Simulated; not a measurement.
Base system: Al$_{2}$Cu (space group I4/mcm, No. 140; a = 6.006 Å, c = 4.790 Å). Axes: x, y, z lie along a, b, c of the conventional cell.

Method: r2SCAN, spin-orbit coupling left out.

Base values:

| Property | Value |
|---|---|
| Pressure | 0.0 GPa |
| Shortest interatomic distance | 4.526 bohr |

Now apply this change: the cell is stretched by 1.12 % along z with no lateral relaxation; the atoms relax in the strained cell.

Problem. What does the calculation give for the pressure after the change?

Solution. The pressure (mean of the normal stresses, compression positive) goes from zero to -1.2 GPa.

Problem. Predict the new shortest interatomic distance.

Solution. The shortest interatomic distance grows by 0.0507 bohr to 4.576 bohr.

Problem. Predict the new energy relative to the base.

Solution. The energy increases by 1.0 meV/atom.

Without a gap, meshes like the base's 12×12×12 leave anisotropic stresses uncertain by several tenths of a GPa, and small strain energies with them. Stability against distortions was not tested. All final runs are without spin polarisation.
